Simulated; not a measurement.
Model: Si(100) 2x1 dimer surface, 2 rows of 4 dimers, 5 layers, bottom layer H-capped and fixed, every top atom capped by F; cell 15.3 x 15.3 Å; about 5 Å thick over the host's atoms, 48 atoms held; the lower dihydride is canted and the layers over it are shifted sideways by a few tenths of an Å, alike in all states. Level of theory: PBE-D3(BJ) (plane waves to 420 eV, PAW). k mesh 1 x 1 x 1. Some slab states were started with spin and the others were run without it. A thicker slab, a larger cell or a denser mesh can move such energies by a tenth of an eV or more. All energies are electronic energies at 0 K, without vibrations. Each state was relaxed from one prepared geometry.

One F a cell is brought to Si(100)-2x1:F. Relaxed result near the molecule:

```
atom      x (Å)   y (Å)  z (Å)
-------  ------  ------  -----
Si(96)    9.192   8.296  7.631
Si(98)   11.487   8.795  8.153
Si(99)   11.781  12.218  7.566
Si(102)  12.382  10.211  6.443
F(124)   12.449   7.769  8.946
F(127)   12.429  12.326  9.044
F(c0)    11.142   9.870  9.326
```

Q: What is the adsorption energy against the free F and the slab before, and how much of it is dispersion?

A: -3.85 eV (negative: bound); the D3 term gives -0.10 eV of it, the free F being spin-polarised. Bonds to the surface: Si(98)-F(c0) 1.63 Å.
